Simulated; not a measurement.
Cubic perovskite RbMnF3 was calculated with BLYP (PAW).

Numerical settings: plane-wave cutoff 520 eV, 8×8×8 k mesh, Fermi–Dirac smearing 0.01 eV, spin-polarised start, scalar-relativistic PAW data made under PBE.

The volume scan:

```json
[
 {"V (Å³/atom)": "15.374", "E − E_lowest (meV/atom)": "11.97", "P (GPa)": "4.14"},
 {"V (Å³/atom)": "15.701", "E − E_lowest (meV/atom)": "5.11", "P (GPa)": "2.60"},
 {"V (Å³/atom)": "16.028", "E − E_lowest (meV/atom)": "1.23", "P (GPa)": "1.23"},
 {"V (Å³/atom)": "16.355", "E − E_lowest (meV/atom)": "0.00", "P (GPa)": "0.00"},
 {"V (Å³/atom)": "16.682", "E − E_lowest (meV/atom)": "1.14", "P (GPa)": "-1.09"},
 {"V (Å³/atom)": "17.009", "E − E_lowest (meV/atom)": "4.39", "P (GPa)": "-2.07"},
 {"V (Å³/atom)": "17.337", "E − E_lowest (meV/atom)": "9.53", "P (GPa)": "-2.95"}
]
```

Question: Estimate the bulk modulus and its pressure derivative from these points.

Answer: V0 = 16.355 Å³/atom, B0 = 57.9 GPa, B′ = 4.7 (fit to the energies at full precision).

Measured, for comparison: equilibrium volume per atom 15.24 Å³/atom (room temperature, no zero-point or thermal correction; as tabulated in Dubrovin et al. (2021), arXiv:2110.13026). Computed (rounded) less measured: equilibrium volume per atom +7.3 %.

Note: the cell holds one Mn and was run ferromagnetic (5 μB per cell), whereas real RbMnF3 orders antiferromagnetically at low temperature; the relaxation could not lower the start's symmetry, so the cell can be a saddle point above a distorted one.
